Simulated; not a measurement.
Cell and atoms of amorphous zirconia (Zr₃₆O₇₂):

```xyz
108
Lattice="11.1767 0.0000 0.0000 0.0000 11.1767 0.0000 0.0000 0.0000 11.1767" Properties=species:S:1:pos:R:3 pbc="T T T"
Zr     9.1893     5.8875     7.4812
Zr     0.1889     5.5431     9.7880
Zr     1.6711     5.6325     6.3290
Zr     2.2996     1.9652     5.9639
Zr     7.3108     8.5873     7.1693
Zr     8.5444     7.9271     4.1973
Zr     4.8957     1.6117     3.7933
Zr     9.4225     2.9296    10.9406
Zr     7.5768     9.1084    10.6583
Zr     2.2447     3.2731     1.1165
Zr     7.2204     0.6532     6.0872
Zr    11.1368     5.5800     2.4206
Zr     4.2113     9.7780     7.1833
Zr     1.1339     0.0663     0.0707
Zr    10.6751     0.8931     8.4830
Zr     3.3217     4.7140     9.3173
Zr     7.6001     4.1683     4.4330
Zr    10.6170     1.9747     2.8858
Zr     5.2357     3.7447     6.8819
Zr     8.0253    11.1326     1.9951
Zr     4.7772     6.8839     5.5401
Zr     5.5156     9.2944     3.5639
Zr     3.0655     6.9403     2.4434
Zr     7.8251     5.8418     1.5776
Zr     3.7296     8.5970    10.2044
Zr     4.9890     0.0108     0.7105
Zr    10.3001    10.8120     5.3056
Zr     3.2728     1.0877     9.1418
Zr     1.0560     8.1233     4.5069
Zr    10.4648     3.1949     5.9804
Zr     6.1184     6.3019     9.7892
Zr     0.5957     8.7506     8.3105
Zr    10.7921     8.4519     1.0500
Zr     5.6336     3.3579     0.9009
Zr     2.1757    10.7585     3.0828
Zr     6.8655     1.5117     9.5197
O      1.4213     3.7593     5.5127
O      1.5438     4.2062    10.4890
O      4.2598    10.9636     2.6836
O      5.7340     8.3795    10.0799
O      0.1994     3.5319     1.7485
O      0.1218     6.0619     4.3823
O      9.7316     4.4276     9.5139
O      1.3264     1.2889     2.0062
O      7.8337     7.1528    11.1107
O      0.5584    10.1038     1.7739
O      9.2439     4.6249     1.1375
O      0.9081     7.4765     2.4521
O      6.5895     8.0927     5.1074
O      2.6701     8.7822     8.4411
O      9.3180     1.3347     6.4510
O      3.4060     2.9084     8.1107
O      8.6074     4.2432     6.3390
O     10.8263    10.2950     7.3800
O      7.0000    11.1506    10.8581
O      8.3814    10.0892     5.9199
O      1.4120     0.0943     9.1413
O      4.1413     2.7713     5.4692
O      5.0482     1.7359    10.5649
O      0.9888     7.7116     6.5221
O      2.9417     1.0358     4.3159
O      4.9380     7.2536     3.3212
O      7.8931     6.0355     3.6852
O      2.0888     5.1336     2.2071
O      6.0116     9.5863     1.3737
O      7.4931     6.6344     8.3162
O      2.7158     8.8423     3.2413
O      1.7774     5.7898     8.4600
O      5.4978     4.5227     8.7981
O      8.2224     9.3403     8.8361
O      2.4449     1.6941    10.9096
O      5.2823     7.8680     7.3359
O      0.5461     2.1332     7.4123
O      9.1969     1.6121     1.4215
O      4.0859     6.5516     9.6679
O      3.2117     7.6290     0.6666
O      3.9078     4.1185     0.0734
O      4.0672     2.6886     2.1977
O      9.6419     3.4384     4.0249
O     10.9648     4.9130     7.0645
O      2.7573     6.6726     4.7852
O      6.1853     5.3091     0.3911
O      4.4411    10.5963     9.3404
O      3.1702     0.3891     7.1010
O      6.7622     4.0318     2.5342
O      1.1254    10.2271     4.7820
O      6.0357     5.1186     5.5669
O      5.9629    11.1565     4.5935
O      8.8617     7.3804     6.2260
O      6.2870     1.2402     1.9657
O      6.1667    10.4263     7.2095
O      0.2421     1.5238     4.8056
O      0.3461     9.2264    10.4056
O      9.3232     0.3683     3.5957
O      6.6721     2.3943     4.9123
O      3.0700    10.3374     0.3428
O     10.8892     1.4380    10.5384
O      6.3142     1.9474     7.5827
O      9.4657     7.2280     2.2400
O      8.8469     1.6613     9.1815
O     10.2953     8.8986     4.3817
O      9.0557     9.7429     0.8446
O      4.1874     9.0790     5.3318
O      3.7424     5.3336     6.7952
O      7.6031     9.4464     3.2244
O      0.0338     6.5117     0.3355
O      7.3649     2.9476    10.8530
O     10.5351     7.1452     8.6761
```

These are PBE, scalar-relativistic without spin-orbit coupling (plane waves to 420 eV, PAW) values and carry that method's errors.

It comes from a melt-quench run on a machine-learned potential (CHGNet), relaxed afterwards by DFT. O atoms were pushed apart under 1.9 Å during the dynamics, to hinder bonds among them. The hot cell started wider than the set density and was brought back towards it in steps. It is the lowest in DFT energy of 4 quenches. It is a model cell: composition and starting density were chosen by hand, and all elements were melted together. No dispersion term was used. A short ab initio anneal came between quench and relaxation. Its density started from a set value of 5.32 and ended at 5.28 g/cm³. Cooling (nominally 240 K/ps over its main leg) ran many orders faster than in experiment, which tends to leave more defects and strain. Values belong to this one cell and scatter from quench to quench. The volume was free in the relaxation, at fixed shape. Stress components on the final sampling reach 0.8 GPa.

Neighbours within Zr-Zr 3.41 Å, Zr-O 2.92 Å, O-O 1.58 Å count as bonded. Two cations that share two anions don't count as bonded, nor two that share one unless they lie closer than Zr-Zr 3.32 Å.

Problem. Give the coordination numbers, mean bond lengths and angles.

Solution. 
* **Mean coordination of Zr by anions**: 6.56 (1 with 5, 15 with 6, 19 with 7, 1 with 8)
* **Mean coordination of O**: 3.28 (2 with 2, 48 with 3, 22 with 4)
* **Mean Zr-O bond**: 2.179 Å (spread 0.168 Å, 236 counted)
* **Bond angle at Zr**: mean 101.9°, spread 29.5°
* **Bond angle at O**: mean 113.4°, spread 18.7°

Problem. List the pairs of like atoms that count as bonded by the rules above.

Solution. There are none by these rules.
